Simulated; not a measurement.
The parent structure is Au in the fcc (Cu type) structure (space group Fm-3m, No. 225; a = 4.1245 Å; relaxed with 0.1 eV smearing). Axes: x, y, z lie along the cube axes.

The values are results of r2SCAN (PAW; 500 eV plane waves; scalar-relativistic without spin-orbit coupling), not measurements.

For the base:

Volume per atom: 17.54 Å³

The change: uniaxial stress, 1 GPa compression along z, with the cell and atoms free to relax against it.

What happens to the energy relative to the base?

The energy goes up by 3.6 meV/atom.

How does this affect the volume per atom?

The volume per atom hardly moves (17.54 Å³ against 17.52 Å³).

Load acts through the strain it causes; cell and atoms are relaxed under it. Beyond what the load breaks, stability against distortions was not tested.
